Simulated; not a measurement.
Start from Ir in the fcc (Cu type) structure (space group Fm-3m, No. 225; a = 3.871 Å; relaxed with 0.1 eV smearing). Axes: x, y, z lie along the cube axes.

Method: PBE (PAW; 420 eV plane waves; no SOC), earlier PAW set.

Strains are applied to the cell and any free atomic positions relax; under biaxial strain the out-of-plane vector relaxes too.

One change was made to it. Results:

```tsv
quantity	base	after
energy relative to the base (free energy F)	0 meV/atom	+3.2 meV/atom
volume per atom	14.50 Å³	14.37 Å³
```

What was done to the base?
A. uniaxial strain ε_xx = −2.89 %
B. biaxial strain −0.74 %, plane normal [001], relaxed out of plane
C. biaxial strain −3.74 %, plane normal [001], relaxed out of plane

B, biaxial strain −0.74 %, plane normal [001], relaxed out of plane. For comparison, the energy relative to the base in the other runs: uniaxial strain ε_xx = −2.89 % gives +23 meV/atom; biaxial strain −3.74 %, plane normal [001], relaxed out of plane gives +90 meV/atom.

No phonon test of stability was made. The final runs are not spin-polarised.
